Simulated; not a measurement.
By PBEsol, the system below comes out a metal.

# Open channels of Fe (Im-3m, bcc (W type), 1 atom a cell, 11.7 Å³ an atom, -15 GPa at this level) against energy

The numbers are results of PBEsol (plane waves, PAW), not measurements.

Direction: normal of (110); mesh across the current 40×40; rigid bands, no spin-orbit coupling. The ferromagnetic order is imposed.

| E − E_F (eV) | G/A (10¹⁵ S/m²) |
|---|---|
| -1.5 | 1.7 |
| -1.3 | 2.2 |
| -1.1 | … |
| -0.9 | … |
| -0.7 | … |
| -0.5 | 2.0 |
| -0.3 | 1.6 |
| -0.1 | 1.4 |
| 0.1 | 1.1 |
| 0.3 | 0.86 |
| 0.5 | … |
| 0.7 | 1.1 |
| 0.9 | 1.4 |
| 1.1 | 1.6 |
| 1.3 | 1.7 |
| 1.5 | 1.6 |

### Question
Complete the blanks.

### Answer

- -1.1, G/A (10¹⁵ S/m²): 2.3
- -0.9, G/A (10¹⁵ S/m²): 2.4
- -0.7, G/A (10¹⁵ S/m²): 2.3
- 0.5, G/A (10¹⁵ S/m²): 0.89
